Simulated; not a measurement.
## PBE against r2SCAN: Si, strain tensor (xx, yy, zz, yz, xz, xy) = (−0.77, +0.39, +0.28, +0.14, +1.52, +1.64) %

Start from Si (space group P6_3/mmc, No. 194; a = 3.851 Å, c = 6.365 Å; a cell from a computed database, its experimental status unchecked). Axes: x lies along a and z along c of the hexagonal cell.

(Cell as relaxed with PBE.)

Levels (PAW, earlier PAW set): PBE (420 eV, no spin-orbit coupling); r2SCAN (500 eV, scalar-relativistic without spin-orbit coupling).

Each level relaxes its own structure.

```tsv
base	PBE	r2SCAN
volume per atom	20.44 Å³	20.16 Å³
lattice parameter a	7.278 bohr	7.241 bohr
band gap	0.45 eV	0.61 eV
```

Now apply this change: the symmetric strain tensor [-0.0077 0.0164 0.0152; 0.0164 0.0039 0.0014; 0.0152 0.0014 0.0028]; the atoms relax in the strained cell.

```csv
quantity,PBE,r2SCAN
"pressure (mean of the normal stresses, compression positive)",0.1 GPa,…
shortest interatomic distance,4.423 bohr,…
energy relative to the base (free energy F),+8.0 meV/atom,…
band gap,zero,…
```

Problem. Predict the r2SCAN column.

Solution. 
- pressure (mean of the normal stresses, compression positive), r2SCAN: 0.1 GPa
- shortest interatomic distance, r2SCAN: 4.401 bohr
- energy relative to the base (free energy F), r2SCAN: +8.8 meV/atom
- band gap, r2SCAN: 0.17 eV

PBE's shortest interatomic distance lies 0.0214 bohr above r2SCAN's (0.5 %); PBE's energy relative to the base lies 0.7 meV/atom below r2SCAN's; they disagree on the band gap; the two agree on the pressure. Neither level is exact; r2SCAN is the comparison here, not a measurement.

Whether these cells are dynamically stable was not tested. Gaps under 0.05 eV, about the width of the smearing, are given as zero. This is not the structure that Si has at room temperature and ambient pressure. A zero or small gap of Si under strain tensor (xx, yy, zz, yz, xz, xy) = (−0.77, +0.39, +0.28, +0.14, +1.52, +1.64) % can be the functional's error rather than a property of the material.
